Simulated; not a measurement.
Adsorption energy and surface dipole of OH on the 1x1 (0001) surface of hexagonal WC (cut with top plane W), one in a 2x2 cell, started at the site 'bridge W-W (span 2.9 Å)', worked from the runs' numbers; total energies count from the potentials' own zero.

Level of theory: PBE (plane waves to 420 eV, PAW).

Set-up: 30 atoms, 8.4 Å thick at the start under the adsorbate (thin: gaps and levels are the slab's own); mesh 6x6x1; 0.1 eV smearing; dipole correction on; 12 atoms held, the rest relaxed; symmetry of the start imposed; no spin, no spin-orbit, no U, no dispersion correction. At the end it is bonded to 3 W. In PBE it is, or lies within 0.03 eV of, the lowest of the starts that converged.

```json
[
 {"quantity": "slab with the adsorbate", "value": "-169744.217 eV"},
 {"quantity": "clean slab, same cell and mesh", "value": "-169159.634 eV"},
 {"quantity": "reference, H2O(g) − ½ H2(g)", "value": "-583.349 eV"},
 {"quantity": "area of the cell", "value": "29.58 Å²"},
 {"quantity": "change of the step from the bottom to the top vacuum level", "value": "-2.003 eV"}
]
```

Task: What is the adsorption energy against this reference?

Result: E(slab + adsorbate) − E(slab) − E(reference) = -1.23 eV, so in this state the adsorbate is more stable than in the reference, at a coverage of 3.38 a nm².

Task: What dipole does adsorption add to the slab along the outward normal (Helmholtz relation, ε₀ = 0.005526 e/(V·Å))?

Result: p = −ε₀·A·ΔV = 0.327 e·Å = 1.57 D; its positive end points to the vacuum, which lowers the vacuum level.
